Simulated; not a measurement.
# What Sn → Pb does to Sn

Take Sn (space group I4_1/amd, No. 141; a = 5.947 Å, c = 3.212 Å) as the base.

Modification: every Sn is replaced by Pb; the structure is relaxed again.

Computed with PBE, PAW, 420 eV (without spin-orbit coupling), earlier PAW set. Settings: 16×16×16 k-points, 0.05 eV Fermi–Dirac smearing.

- Volume per atom = 33.29 Å³ (base 28.40 Å³)
- Density = 10.34 g/cm³ (base 6.94 g/cm³)
- Lattice parameter a = 628.8 pm (base 594.7 pm)
- c/a ratio = 0.535 (base 0.540)
- Space group = I4_1/amd (No. 141) (base I4_1/amd (No. 141))
- Shortest interatomic distance = 325.5 pm (base 308.0 pm)
- Band gap = zero (base zero)

Whether these cells are dynamically stable was not tested. As relaxed here, Pb is a hypothetical phase, not in the database extracts checked.
